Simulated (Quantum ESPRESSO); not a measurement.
The steps of a band-structure calculation for GeO2 (P3_121, 9 atoms in the cell) with Quantum ESPRESSO.

Computed with revPBE, GBRV 1.5 ultrasoft (PBE) pseudopotentials (plane waves; Quantum ESPRESSO).

Step 1 (scf):

```fortran
&CONTROL
  calculation = 'scf'
  prefix = 'scf'
  outdir = './work'
  pseudo_dir = './'
  tprnfor = .true.
  tstress = .true.
/
&SYSTEM
  ibrav = 4
  celldm(1) = 9.615275610
  celldm(3) = 1.13792999040
  nat = 9
  ntyp = 2
  ecutwfc = 50
  ecutrho = 250
  occupations = 'fixed'
  nbnd = 45
  input_dft = 'revpbe'
/
&ELECTRONS
  conv_thr = 1e-10
  mixing_beta = 0.3
/
ATOMIC_SPECIES
Ge    72.6300  ge_pbe_v1.4.uspp.F.UPF
O     15.9990  o_pbe_v1.2.uspp.F.UPF
ATOMIC_POSITIONS {crystal}
Ge    0.550650000    0.550650000    0.000000000
Ge    0.449350000    0.000000000    0.333333333
Ge    0.000000000    0.449350000    0.666666667
O     0.304650000    0.395600000    0.756000000
O     0.604400000    0.909050000    0.089333333
O     0.090950000    0.695350000    0.422666667
O     0.395600000    0.304650000    0.244000000
O     0.909050000    0.604400000    0.910666667
O     0.695350000    0.090950000    0.577333333
K_POINTS {automatic}
4 4 3  0 0 0
```

Step 2 (bands):

```fortran
&CONTROL
  calculation = 'bands'
  prefix = 'scf'
  outdir = './work'
  pseudo_dir = './'
  verbosity = 'high'
/
&SYSTEM
  ibrav = 4
  celldm(1) = 9.615275610
  celldm(3) = 1.13792999040
  nat = 9
  ntyp = 2
  ecutwfc = 50
  ecutrho = 250
  occupations = 'fixed'
  nbnd = 49
  input_dft = 'revpbe'
/
&ELECTRONS
  conv_thr = 1e-10
  startingwfc = 'random'
  diago_thr_init = 1.0d-6
  diagonalization = 'cg'
/
ATOMIC_SPECIES
Ge    72.6300  ge_pbe_v1.4.uspp.F.UPF
O     15.9990  o_pbe_v1.2.uspp.F.UPF
ATOMIC_POSITIONS {crystal}
Ge    0.550650000    0.550650000    0.000000000
Ge    0.449350000    0.000000000    0.333333333
Ge    0.000000000    0.449350000    0.666666667
O     0.304650000    0.395600000    0.756000000
O     0.604400000    0.909050000    0.089333333
O     0.090950000    0.695350000    0.422666667
O     0.395600000    0.304650000    0.244000000
O     0.909050000    0.604400000    0.910666667
O     0.695350000    0.090950000    0.577333333
K_POINTS {crystal_b}
12
  0.00000000   0.00000000   0.00000000   7  ! G
  0.50000000   0.00000000   0.00000000   4  ! M
  0.33333333   0.33333333   0.00000000   8  ! K
  0.00000000   0.00000000   0.00000000   5  ! G
  0.00000000   0.00000000   0.50000000   7  ! A
  0.50000000   0.00000000   0.50000000   4  ! L
  0.33333333   0.33333333   0.50000000   8  ! H
  0.00000000   0.00000000   0.50000000   1  ! A
  0.50000000   0.00000000   0.50000000   5  ! L
  0.50000000   0.00000000   0.00000000   1  ! M
  0.33333333   0.33333333   0.00000000   5  ! K
  0.33333333   0.33333333   0.50000000   1  ! H
```

Step 3 (bands.x):

```fortran
&BANDS
  prefix = 'scf'
  outdir = './work'
  filband = 'bands.dat'
  lsym = .false.
/
```

Output of bands (abridged):

```
     Atomic positions and unit cell read from directory:
     ./work/scf.save/
     G-vector sticks info
     --------------------
     sticks:   dense  smooth     PW     G-vecs:    dense   smooth      PW
     Sum        1597    1285    367                58447    41857    6513

     bravais-lattice index     =            4
     lattice parameter (alat)  =       9.6153  a.u.
     unit-cell volume          =     876.0550 (a.u.)^3
   [... lines left out ...]

     The potential is recalculated from file :
     ./work/scf.save/charge-density

     Band Structure Calculation
     CG style diagonalization

     ethr =  1.00E-06,  avg # of iterations = 29.4

     End of band structure calculation

          k = 0.0000 0.0000 0.0000 (  5221 PWs)   bands (ev):

   -20.0437 -20.0374 -20.0374 -19.9722 -19.9722 -19.8227 -19.8227 -19.8149
   -19.7963 -19.7232 -19.7128 -19.7128 -19.6996 -19.6996 -19.6781 -15.2074
   -13.6340 -13.6340 -12.9140 -12.9140 -12.7670  -4.5743  -4.5743  -1.4006
    -1.0506  -0.8970  -0.8970   0.9961   1.1625   1.1625   1.3836   2.1064
     2.2285   2.2285   2.8028   2.8028   2.8378   3.1550   3.1550   6.3892
    10.3339  10.3339  11.9518  11.9518  13.3002  13.4730  13.4730  13.5234
    13.9901

          k = 0.0714 0.0412 0.0000 (  5229 PWs)   bands (ev):

   -20.0431 -20.0372 -20.0370 -19.9724 -19.9713 -19.8249 -19.8226 -19.8148
   -19.7966 -19.7229 -19.7129 -19.7125 -19.6998 -19.6995 -19.6784 -15.1901
   -13.6461 -13.6312 -12.9206 -12.9177 -12.7751  -4.5817  -4.5414  -1.3855
    -1.0522  -0.9559  -0.8786   1.0253   1.1091   1.1736   1.4361   2.0424
     2.2393   2.3034   2.7461   2.7899   2.8439   3.1486   3.1571   6.4727
    10.2976  10.3095  11.9365  11.9476  13.2241  13.3075  13.5662  13.7360
    13.9716

   [... 54 blocks of this kind left out ...]
```

Output of bands.x (abridged):

```
     Reading xml data from directory:

     ./work/scf.save/

     G-vector sticks info
     --------------------
     sticks:   dense  smooth     PW     G-vecs:    dense   smooth      PW
     Sum        1597    1285    367                58447    41857    6513

     Reading collected, re-writing distributed wavefunctions
     high-symmetry point:  0.0000 0.0000 0.0000   x coordinate   0.0000
     high-symmetry point:  0.5000 0.2887 0.0000   x coordinate   0.5774
     high-symmetry point:  0.3333 0.5774 0.0000   x coordinate   0.9107
     high-symmetry point:  0.0000 0.0000 0.0000   x coordinate   1.5774
     high-symmetry point:  0.0000 0.0000 0.4394   x coordinate   2.0167
     high-symmetry point:  0.5000 0.2887 0.4394   x coordinate   2.5941
     high-symmetry point:  0.3333 0.5774 0.4394   x coordinate   2.9274
     high-symmetry point:  0.0000 0.0000 0.4394   x coordinate   3.5941
     high-symmetry point:  0.5000 0.2887 0.4394   x coordinate   3.5941
     high-symmetry point:  0.5000 0.2887 0.0000   x coordinate   4.0335
     high-symmetry point:  0.3333 0.5774 0.0000   x coordinate   4.3668
     high-symmetry point:  0.3333 0.5774 0.4394   x coordinate   4.8062

     Plottable bands (eV) written to file bands.dat.gnu
     Bands written to file bands.dat

   JOB DONE.
```

The gap along the path is 3.18 eV.

The starting cell comes from a database of computed structures (which also holds hypothetical and non-ambient phases and stackings), without a prior relaxation at this level. Its lattice was rescaled by a random factor within 2.5 % of one.
